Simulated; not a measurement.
**HgTe in the zinc blende structure (space group F-43m, No. 216)**

```cif
data_Hg4Te4
_chemical_formula_sum 'Hg4 Te4'
_space_group_name_H-M_alt 'F-43m'
_space_group_IT_number 216
_space_group_name_Hall 'F -4 2 3'
_cell_length_a 6.43500
_cell_length_b 6.43500
_cell_length_c 6.43500
_cell_angle_alpha 90.000
_cell_angle_beta 90.000
_cell_angle_gamma 90.000
loop_
_atom_site_label
_atom_site_type_symbol
_atom_site_symmetry_multiplicity
_atom_site_Wyckoff_symbol
_atom_site_fract_x
_atom_site_fract_y
_atom_site_fract_z
_atom_site_occupancy
Hg1 Hg 4 a 0.00000 0.00000 0.00000 1
Te1 Te 4 d 0.75000 0.75000 0.75000 1
```
(The calculation used a cell of 2 atoms; values per cell refer to that cell.)

All numbers come from LDA, PAW, 420 eV (spin-orbit coupling left out). Settings: 9×9×9 k-points, 0.05 eV Fermi–Dirac smearing.

The volume per atom is 33.31 Å³, the density is 8.18 g/cm³ and the band gap comes out as zero. The total energy comes out as -10174.944 eV/atom (σ→0; compares only within this code and set-up).

Spin-orbit coupling, missing from the scalar runs, can matter with Hg and Te. Stability against distortions was not tested. The final runs are not spin-polarised. The zero gap is a property of the material: zinc blende HgTe is a semimetal with inverted bands, whose highest filled and lowest empty levels meet at Γ by symmetry.
